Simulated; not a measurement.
Model: beta-cristobalite SiO2(111) with single silanols, 2x2 cell, lowest Si atoms H-capped and held; cell 10.3 x 10.3 Å at 60°; in-plane lattice constant set by hand; about 7 Å thick over the host's atoms, 24 atoms held. The numbers are results of PBE-D3(BJ) (plane waves to 420 eV, PAW), not measurements. Sampling: 1x1x1 k points. The slab states were run without spin polarisation. A thicker slab, a larger cell or a denser mesh can move such energies by a tenth of an eV or more. All energies are electronic energies at 0 K, without vibrations. Each state was relaxed from one prepared geometry.

End state of this step: SiH2Cl2 exchanges a ligand with a surface O-H group and HCl forms. Atoms near the product:

```
atom    x (Å)  y (Å)   z (Å)
------  -----  -----  ------
Si(12)  7.409  4.544   7.606
O(29)   5.932  5.192   7.479
O(48)   4.763  8.717   9.215
H(49)   5.113  7.918   9.644
O(50)   7.577  4.257   9.233
H(51)   6.138  5.051  10.078
O(52)   2.490  4.161   9.231
H(53)   3.245  4.570   9.689
Si(a0)  8.891  3.910  10.189
Cl(a1)  5.156  5.653  10.722
Cl(a2)  9.702  5.686  10.878
H(a3)   9.917  3.190   9.402
H(a4)   8.390  3.180  11.375
```

### Question
What energy does it take to move HCl into the gas, one a cell, with the surface relaxed behind it, and what are its closest contacts before it leaves?

### Answer
0.45 eV. Its closest contacts to the rest of the cell: H(51)...O(50) 1.85 Å, Cl(a1)...H(53) 2.43 Å, Cl(a1)...H(49) 2.51 Å.

The cristobalite slab is an idealised model of a hydroxylated silica surface, not a relaxed bulk phase.
